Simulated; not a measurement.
Consider the formation energy of Li3Al13O (R3) from the elements. Reaction: 3 Li (bcc) + 13 Al (fcc) + 1/2 O2 (gas) → Li3Al13O (R3). A negative value means that the right-hand side lies lower. The value is per atom of the solid.

Li3Al13O (R3), 17 atoms in the cell; this is a structure built by hand that this text hasn't matched to a measured one, k-point mesh 6×6×6 on the run's own vectors.
```yaml
crystal:
  lattice:
    - [4.88760, 2.82186, 3.19917]
    - [-4.88760, 2.82186, 3.19917]
    - [0.00000, -5.64372, 3.19917]
  atoms:
    - { symbol: Al, position: [0.98326, 0.98326, 0.98326] }
    - { symbol: Al, position: [0.04079, 0.35909, 0.29366] }
    - { symbol: Al, position: [0.05208, 0.22630, 0.65912] }
    - { symbol: Al, position: [0.94956, 0.77844, 0.32352] }
    - { symbol: Al, position: [0.93794, 0.61390, 0.68570] }
    - { symbol: Al, position: [0.35909, 0.29366, 0.04079] }
    - { symbol: Al, position: [0.22630, 0.65912, 0.05208] }
    - { symbol: Al, position: [0.77844, 0.32352, 0.94956] }
    - { symbol: Al, position: [0.61390, 0.68570, 0.93794] }
    - { symbol: Al, position: [0.29366, 0.04079, 0.35909] }
    - { symbol: Al, position: [0.65912, 0.05208, 0.22630] }
    - { symbol: Al, position: [0.32352, 0.94956, 0.77844] }
    - { symbol: Al, position: [0.68570, 0.93794, 0.61390] }
    - { symbol: O, position: [0.62088, 0.62088, 0.62088] }
    - { symbol: Li, position: [0.64309, 0.49310, 0.33958] }
    - { symbol: Li, position: [0.33958, 0.64309, 0.49310] }
    - { symbol: Li, position: [0.49310, 0.33958, 0.64309] }
```

Li (bcc, Im-3m), 1 atom in the cell, k-point mesh 24×24×24 on the run's own vectors. Conventional cell: a = 3.3220 Å, b = 3.3220 Å, c = 3.3220 Å, α = 90.00°, β = 90.00°, γ = 90.00°.

Al (fcc, Fm-3m), 1 atom in the cell, k-point mesh 26×26×26 on the run's own vectors. Conventional cell: a = b = c = 3.983 Å, α = β = γ = 90.00°.

An isolated O2 molecule (triplet) in a box of 11 × 11 × 13 Å.

All numbers come from an electronic-structure code, plane waves with PAW, its PAW set soft_1, cutoff 420 eV, 500 eV for r2SCAN. The structures are at rest with PBE+D3(BJ); other levels are single points on them. Neutral cells; Fermi-Dirac smearing of at most 0.10 eV in the solids, energies taken to zero width. The lattices are those relaxed with PBE+D3(BJ), so at other levels the solids can be strained, which adds to the spread. Larger cells are relaxed on a coarser mesh till forces fall under 0.03 eV/Å, which some starts already meet. A dispersion term (D3(BJ), or D4 for r2SCAN) was computed beside these levels and is taken off wherever the name lacks it. Space groups of crystals are read within 0.01 Å. Nuclei at rest; no vibrational terms. The structures are the rest points that the relaxations reached, not proven lowest.

Problem. What is the computed value (PBE+D3(BJ))?

Solution. -0.15 eV/atom, for 3 Li (bcc) + 13 Al (fcc) + 1/2 O2 (gas) → Li3Al13O (R3).

Problem. List the value at the remaining levels and say how far they part.

Solution. 
```csv
Method,value (eV/atom),less PBE+D3(BJ)
r2SCAN,-0.14,0.01
r2SCAN+D4,-0.13,0.02
```

The levels shown span only 0.02 eV/atom, too little to tell them apart.
